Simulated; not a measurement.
Subject: the formation energy of V_Sc in Sc (hcp, P6₃/mmc). Reaction: 35 Sc (hcp) → cell A.

Cell A: a supercell of 36 sites of Sc (hcp, P6₃/mmc) with one empty Sc site amid 12 Sc; spin state with PBE: run without spin, k-point mesh 4×4×4.
```yaml
crystal:
  lattice:
    - [9.95324, 0.00000, 0.00000]
    - [-4.97662, 8.61976, 0.00000]
    - [0.00000, 0.00000, 10.36991]
  atoms:
    - { symbol: Sc, position: [0.11051, 0.22103, 0.25181] }
    - { symbol: Sc, position: [0.00000, 0.00000, 0.50000] }
    - { symbol: Sc, position: [0.11051, 0.22103, 0.74819] }
    - { symbol: Sc, position: [0.99729, 0.33517, 0.00000] }
    - { symbol: Sc, position: [0.11040, 0.55520, 0.24817] }
    - { symbol: Sc, position: [0.00106, 0.33368, 0.50000] }
    - { symbol: Sc, position: [0.11040, 0.55520, 0.75183] }
    - { symbol: Sc, position: [0.99729, 0.66212, 0.00000] }
    - { symbol: Sc, position: [0.11051, 0.88949, 0.25181] }
    - { symbol: Sc, position: [0.00106, 0.66738, 0.50000] }
    - { symbol: Sc, position: [0.11051, 0.88949, 0.74819] }
    - { symbol: Sc, position: [0.33788, 0.00271, 0.00000] }
    - { symbol: Sc, position: [0.44646, 0.22323, 0.25095] }
    - { symbol: Sc, position: [0.33262, 0.99894, 0.50000] }
    - { symbol: Sc, position: [0.44646, 0.22323, 0.74905] }
    - { symbol: Sc, position: [0.33788, 0.33517, 0.00000] }
    - { symbol: Sc, position: [0.44480, 0.55520, 0.24817] }
    - { symbol: Sc, position: [0.33262, 0.33368, 0.50000] }
    - { symbol: Sc, position: [0.44480, 0.55520, 0.75183] }
    - { symbol: Sc, position: [0.33333, 0.66667, 0.00000] }
    - { symbol: Sc, position: [0.44480, 0.88960, 0.24817] }
    - { symbol: Sc, position: [0.33333, 0.66667, 0.50000] }
    - { symbol: Sc, position: [0.44480, 0.88960, 0.75183] }
    - { symbol: Sc, position: [0.66483, 0.00271, 0.00000] }
    - { symbol: Sc, position: [0.77677, 0.22323, 0.25095] }
    - { symbol: Sc, position: [0.66632, 0.99894, 0.50000] }
    - { symbol: Sc, position: [0.77677, 0.22323, 0.74905] }
    - { symbol: Sc, position: [0.66667, 0.33333, 0.00000] }
    - { symbol: Sc, position: [0.77677, 0.55354, 0.25095] }
    - { symbol: Sc, position: [0.66667, 0.33333, 0.50000] }
    - { symbol: Sc, position: [0.77677, 0.55354, 0.74905] }
    - { symbol: Sc, position: [0.66483, 0.66212, 0.00000] }
    - { symbol: Sc, position: [0.77897, 0.88949, 0.25181] }
    - { symbol: Sc, position: [0.66632, 0.66738, 0.50000] }
    - { symbol: Sc, position: [0.77897, 0.88949, 0.74819] }
```

Reference: Sc (hcp, P6₃/mmc), 36 atoms in the cell, the relaxed perfect crystal repeated, atoms not moved again, k-point mesh 4×4×4 on the run's own vectors.

Plane-wave PAW calculations with the program, its default PAW set, cutoff 420 eV. The structures are at rest with PBE, within the held lattices. Neutral cells; Fermi-Dirac smearing of at most 0.10 eV in the solids, energies taken to zero width. Larger cells are relaxed from a start prepared with the learned potential CHGNet, on a coarser mesh till forces fall under 0.03 eV/Å, which some starts already meet. A dispersion term (D3(BJ), or D4 for r2SCAN) was computed beside these levels and is taken off wherever the name lacks it. Space groups of crystals are read within 0.01 Å. Static lattices, no vibrational contributions. Cells are local rest points, mostly with their start's symmetry. Values are for these cell sizes. Mesh and cell size may move defect energies by 0.1 eV or more. Cell A has symmetry P-6m2 within 0.02 Å and got no random move, so less symmetric positions, which may lie lower, weren't tried.

Task: What is the computed value (PBE)?

Result: 1.92 eV, for 35 Sc (hcp) → cell A.
